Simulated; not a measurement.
## Defect calculation: Mo vacancy + Sc on the Mo site (V_Mo+Sc_Mo) in bcc Mo

These are PBE, PAW (plane waves to 420 eV) values and carry that method's errors. Set-up: 54-site cell; 4×4×4 shifted k-points; start: the Mo site; Mo 2.74 Å away; finite-size errors of tenths of an eV; the relaxation kept the symmetry of the starting site; relaxed from one start, so a lower configuration may exist.

Neighbours after relaxation, in Å: of the emptied site: Sc 2.50; of the Sc atom: Mo 2.76, Mo 2.76, Mo 2.76, Mo 2.85, Mo 2.85, Mo 2.85.

Formation energies E_f are those of the neutral cell. Chemical conditions: host crystal and elements as references (Δμ(Mo) = 0.00 eV, Δμ(Sc) = 0.00 eV; Sc taken from its element, since no compound that bounds it was computed at this level; only phases computed here count, gases as isolated molecules at 0 K). Reference phases: Mo: bcc Mo, Sc: hcp Sc.

The name describes the start; the neighbours show where the atoms ended.

```
charge         moment (μB)  point group  largest move off a lattice site (Å)  E_f, host crystal and elements as references (eV)
------  ------------------  -----------  -----------------------------------  -------------------------------------------------
0       not spin-polarised          C3v                                 0.23                                               2.66
```

Point groups are those of the whole cell at tolerances of 0.03 and 0.1 Å ("near" where only the looser one holds); none is given for unsettled states.

All states together cost around 40 core-minutes (rough).
